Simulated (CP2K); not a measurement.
# How a calculation on ZnS (F-43m, 2 atoms in the cell) responds to its settings

```yaml
crystal:
  lattice:
    - [3.76945, 0.00000, 0.00000]
    - [1.88472, 3.26444, 0.00000]
    - [1.88472, 1.08814, 3.07774]
  atoms:
    - { symbol: Zn, position: [0.00000, 0.00000, 0.00000] }
    - { symbol: S, position: [0.25000, 0.25000, 0.25000] }
```

Base run A: PBE, GPW, DZVP-MOLOPT-SR-GTH basis, GTH-PBE potentials (GTH_POTENTIALS) (CP2K 2026.2), self-consistent single point.

Its settings: CUTOFF = 600 Ry; REL_CUTOFF = 60 Ry; SMEAR/METHOD = FERMI_DIRAC; ELECTRONIC_TEMPERATURE = 116.05 K; KPOINTS/SCHEME = MONKHORST-PACK 6 6 6; GAMMA_CENTERED = T; XC_FUNCTIONAL = PBE; Zn/BASIS_SET = DZVP-MOLOPT-SR-GTH-q12; Zn/POTENTIAL = GTH-PBE-q12; S/BASIS_SET = DZVP-MOLOPT-SR-GTH-q6; S/POTENTIAL = GTH-PBE-q6; METHOD = GPW; EPS_DEFAULT = 1e-11; NGRIDS = 5; SCF_GUESS = ATOMIC; EPS_SCF = 1e-06; MAX_SCF = 100; ADDED_MOS = 4; MIXING/METHOD = BROYDEN_MIXING; MIXING/ALPHA = 0.2.

The starting cell comes from a database of computed structures (which also holds hypothetical and non-ambient phases and stackings), without a prior relaxation at this level. Its lattice was rescaled by a random factor within 2.5 % of one. Values carry the incompleteness of an atom-centred basis. In the base run, with a pressure of about 5 GPa the cell is away from its equilibrium volume at this level.

Absolute energies have different zeros for different potentials, functionals, Hubbard and dispersion terms and are not compared across them.

Run A gave: pressure (GPa) 5.48; gap on the mesh (eV) 2.272.

Runs:
- B: XC_FUNCTIONAL: PBE → PADE; Zn/POTENTIAL: GTH-PBE-q12 → GTH-PADE-q12; S/POTENTIAL: GTH-PBE-q6 → GTH-PADE-q6 [LDA (Pade form)]
- C: XC_FUNCTIONAL: PBE → PBE:PBESOL [PBEsol]
- D: XC_FUNCTIONAL: PBE → GGA_X_RPBE + GGA_C_PBE [RPBE]
- E: XC_FUNCTIONAL: PBE → PBE:REVPBE [revPBE]
- F: XC_FUNCTIONAL: PBE → BLYP; Zn/POTENTIAL: GTH-PBE-q12 → GTH-BLYP-q12; S/POTENTIAL: GTH-PBE-q6 → GTH-BLYP-q6 [BLYP]
- G: CUTOFF: 600 Ry → 800 Ry; XC_FUNCTIONAL: PBE → MGGA_X_R2SCAN + MGGA_C_R2SCAN [r2SCAN]
- H: XC_FUNCTIONAL: PBE → GGA_X_WC + GGA_C_PBE [Wu-Cohen GGA]
- I: XC_FUNCTIONAL: PBE → GGA_X_PW91 + GGA_C_PW91 [PW91]

Question: What does run H change against A?

Answer: The pressure goes from 5.48 to 2.17 GPa and the gap on the mesh goes from 2.272 to 2.085 eV.

Question: What does run F change against A?

Answer: The pressure goes from 5.48 to 9.31 GPa and the gap on the mesh goes from 2.272 to 2.259 eV.

Question: What does run G change against A?

Answer: The pressure goes from 5.48 to 1.41 GPa and the gap on the mesh goes from 2.272 to 2.464 eV.

| run | pressure (GPa) | gap on the mesh (eV) |
|---|---|---|
| A | 5.48 | 2.272 |
| B | -1.01 | 2.004 |
| C | 1.90 | 2.091 |
| D | 7.67 | 2.419 |
| E | 7.02 | 2.376 |
| F | 9.31 | 2.259 |
| G | 1.41 | 2.464 |
| H | 2.17 | 2.085 |
| I | 5.30 | 2.250 |

Left out of this page: 2 runs of the series unsound by tests on forces, stress, charge or solver warnings.
